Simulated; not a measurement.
Consider this model of amorphous Si30O60 on monolayer 1H MoS2 (0001). The first 36 atoms are the crystal; the cell repeats, so the film has two interfaces. The lateral cell is the crystal's; the film's thickness and make-up were set by hand, and it can trade atoms with the crystal's faces.

The film was packed at random, melted and quenched by ab initio MD while the crystal's atoms were held, annealed with the faces free, and all was then relaxed with PBE; the r2SCAN values below are for that fixed geometry. The hot cell started wider than the set density and was brought back towards it in steps. It is a model cell: composition and starting density were chosen by hand. No dispersion term was used.

These are r2SCAN, scalar-relativistic without spin-orbit coupling (plane waves to 500 eV, PAW) values and carry that method's errors. Sampling: the zone centre alone; Fermi-Dirac width 0.01 eV; collinear spin, started from moments on atoms (the moments died out). The crystal spans z = 0.1 to 3.3 Å (c = 20.7 Å).

Cooling (nominally 430 K/ps over its main leg) ran many orders faster than in experiment, which tends to leave more defects and strain. Values belong to this one cell and scatter from quench to quench.

log10 of the states by slice (weights in the atoms' Voronoi cells, binned by the atoms' height, so slices without atoms are blank; states per eV and 1 Å slice, plus 0.01; Gaussian width 0.15 eV), x = z in Å, y = E - EF in eV:

```
|%@ %= -=-==-=++==*=  |
|%@ %= ::....::-:-+=  |
|%@ %= ::     .::-+=  |
|#@ #= ::      ..-+=  |
|*% *: .         .-:  |
|+# +                 |
|:= :              -  |
|++ -.         .:-:*  |
|++ -.         .:-:*  |
|.:                -  |
|-+ -.                |
|*% *= .         .:-  |
|*% *- ..        .-=  |
|+# *= .          .:  |
|#@ %* :.        :-:  |
|%@ %* :.      ..-+-  |
|%% %* ::      ..=*=  |
|%% %* :.      ..=*=  |
|@% %+ :.       .-+=  |
|@% @+ -:.     .:-+=  |
|%% %* -..    . -===  |
|%% #* -=.:   -:**=*  |
|%% #+ +*=+-::-=*#+#  |
|%% %+ *#**+==++##*#  |
|%% %+ *###**+**##**  |
|%% %+ #%#%##**#*##*  |
|%% %+ #%#%########*  |
```
Scale: ten equal steps from -2.000 (start of ' ') to 1.508 (end of '@'), in the order ' .:-=+*#%@'; x runs from 0.493 to 20.2, y from -5.00 (bottom) to 1.50 (top).

The cell's highest filled and lowest empty level lie 0.8 eV apart, inside the crystal's spacing of 1.7 eV, so interface or film states lie in it; no band offsets are read from this model.
